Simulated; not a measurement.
Base system: AlN in the wurtzite structure (space group P6_3mc, No. 186).

```
AlN
1.0
    3.11381     0.00000     0.00000
   -1.55691     2.69664     0.00000
    0.00000     0.00000     4.98335
Al N
2 2
Cartesian
  0.00000   1.79776   4.98333
  1.55691   0.89888   2.49166
  0.00000   1.79776   1.90365
  1.55691   0.89888   4.39532
```

Cartesian axes are those of the cell as printed.

Computed with PBEsol, spin-orbit coupling left out.

Strains are applied to the cell and any free atomic positions relax.

One change was made to it. Results:

```csv
quantity,base,after
band gap,4.09 eV,4.41 eV
"pressure (mean of the normal stresses, compression positive)",0.01 GPa,6.64 GPa
electron mass,–,"0.29 mₑ along z, 0.31 mₑ across (at Γ)"
gap character,direct at Γ,direct at Γ
```

Task: Name the change that was made.
(A) uniaxial strain ε_xx = −1.20 %
(B) uniaxial strain ε_xx = −3.00 %
(C) uniaxial strain ε_xx = −2.40 %

Result: B, uniaxial strain ε_xx = −3.00 %. For comparison, the band gap in the other runs: uniaxial strain ε_xx = −2.40 % gives 4.36 eV; uniaxial strain ε_xx = −1.20 % gives 4.23 eV.

Effective masses come from finite differences of ±0.01 Å⁻¹. No phonon test of stability was made. k-point labels follow each cell's own Brillouin zone.
